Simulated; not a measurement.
Consider CsSnI$_{3}$ in the cubic perovskite structure (space group Pm-3m, No. 221; a = 6.130 Å).

Now apply this change: every Cs is replaced by Na, then cell and atoms are relaxed.

Levels (PAW, earlier PAW set): PBEsol (420 eV, without spin-orbit coupling); r2SCAN (500 eV, no spin-orbit coupling); PBEsol+SOC (420 eV, noncollinear with spin-orbit coupling).

One geometry, relaxed with PBEsol, under each level:

| level | band gap | pressure |
|---|---|---|
| PBEsol | zero | 0.0 GPa |
| r2SCAN | 0.12 eV | 0.8 GPa |
| PBEsol+SOC | 0.25 eV | 0.0 GPa |

Single points use the geometry relaxed with PBEsol. Their cutoffs differ, which shifts pressures a little. Differences between runs with and without spin-orbit coupling are approximate. The 0.25 eV gap with spin-orbit coupling is most likely an inverted one: PBEsol puts the Sn p states at R below the Sn s–I p state, and the coupling splits the degenerate p states that had closed the gap. Its valence band maximum is at R and its conduction band minimum just off R. In a tin halide perovskite with the normal band order, spin-orbit coupling narrows the gap. No phonon test of stability was made. As relaxed here, NaSnI3 is a hypothetical phase, not in the database extracts checked. The runs without spin-orbit coupling are not spin-polarised. Many cubic perovskites are stable only at high temperature; tilts and polar distortions were not tested. A zero or small gap of NaSnI3 and CsSnI3 can be the functional's error rather than a property of the material.
